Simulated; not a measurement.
System: YN (model structure, started from the tenorite type, Fm-3m, No. 225, 4 atoms in the cell). Method: PBE (PAW).

Numerical settings: plane-wave cutoff 500 eV, 12×12×6 k mesh (along the axes of the cell as run), Fermi–Dirac smearing 0.05 eV, scalar-relativistic PAW data made under PBE.

Cell (relaxed at this level):

```
YN
1.0
    2.99599    -1.73440    -0.22477
    2.99599     1.73440    -0.22477
   -1.57292     0.00000     5.79874
Y N
2 2
Direct
  0.00000   0.50000   0.00000
  0.50000   0.00000   0.50000
  0.75000   0.25000   0.25000
  0.25000   0.75000   0.75000
```

Question: Predict the band gap.

Answer: 
- band gap: 0.21 eV (on the SCF k mesh)

Spin–orbit coupling is not included.

Static lattice: no zero-point or thermal effects.

A model structure was made by putting elements into a prototype or built by hand; here it ended with the formula and space group of a phase in our tables.
